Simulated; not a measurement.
Some atoms of an NVE trajectory of PbTiO3 (tetragonal perovskite), cell Ti18Pb18O54, begun in the crystal structure [in the run: it stayed crystalline; mean temperature 747 K (target 780 K); density 6.99 g/cm³, volume +14 % from the start crystal's; under uneven stress (diagonal components 1.0 GPa apart); cell edges 0, -1, +15 % from the start crystal's; besides heat or pressure, so large a change may be the level's miss, or another phase or state]; time step 1.5 fs, velocity Verlet. All values below come from PBE (plane waves, PAW). On the run's last frame a denser k-mesh moved the forces by 0.023 eV/Å rms, the static pressure by -0.10 GPa and the free energy by -4 meV/atom, which is about how far such values are converged.

```
atom  mass (u)                x y z (Å)                      v (Å/fs)                 F (eV/Å)
----  --------  -----------------------  ----------------------------  -----------------------
O11     15.999  1.55811 5.92233 0.67728  -0.007214 -0.004088 0.000516    0.6115 1.1326 -0.9480
Ti34    47.867  5.90767 2.03486 2.75592    0.000366 0.003165 0.003323  -0.8966 -1.5699 -0.4081
O43     15.999  6.12218 3.79140 3.31632  0.008443 -0.004503 -0.001879    -0.9577 1.1243 0.3831
O53     15.999  5.67215 7.58451 2.91662  -0.005070 -0.005699 0.001283     0.0422 1.3836 0.9024
```

Question: Give their positions one step later.

Answer: x' = x + vΔt + FΔt²/(2m), with 1 eV/(Å·u) = 0.0096485 Å/fs².
```csv
atom,x' y' z' (Å)
O11,1.54770 5.91697 0.67742
Ti34,5.90802 2.03925 2.76082
O43,6.13420 3.78541 3.31377
O53,5.66458 7.57690 2.91916
```
